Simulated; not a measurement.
MgSe, response to strain

The parent structure is MgSe in the rock salt structure (space group Fm-3m, No. 225).

```
MgSe
1.0
    0.00000     2.72478     2.72478
    2.72478     0.00000     2.72478
    2.72478     2.72478     0.00000
Mg Se
1 1
Cartesian
  0.00000   0.00000   0.00000
  2.72478   2.72478   2.72478
```

Cartesian axes are those of the cell as printed.

Strains are applied to the cell and any free atomic positions relax; under biaxial strain the out-of-plane vector relaxes too.

Calculations: plane-wave PAW DFT at the PBEsol level (unnamed code 420 eV), without spin-orbit coupling.

Candidates:
(a) biaxial strain −0.50 %, plane normal [001], relaxed out of plane
(b) biaxial strain +0.50 %, plane normal [001], relaxed out of plane
(c) biaxial strain +1.00 %, plane normal [001], relaxed out of plane
(d) biaxial strain −1.50 %, plane normal [001], relaxed out of plane

Notes on the quantities. in-plane stress: mean in-plane stress (compression positive).

Order them by in-plane stress, highest first.

(d) biaxial strain −1.50 %, plane normal [001], relaxed out of plane (+2.4 GPa), (a) biaxial strain −0.50 %, plane normal [001], relaxed out of plane (+0.7 GPa), (b) biaxial strain +0.50 %, plane normal [001], relaxed out of plane (-0.7 GPa), (c) biaxial strain +1.00 %, plane normal [001], relaxed out of plane (-1.3 GPa)

Stability against distortions was not tested.
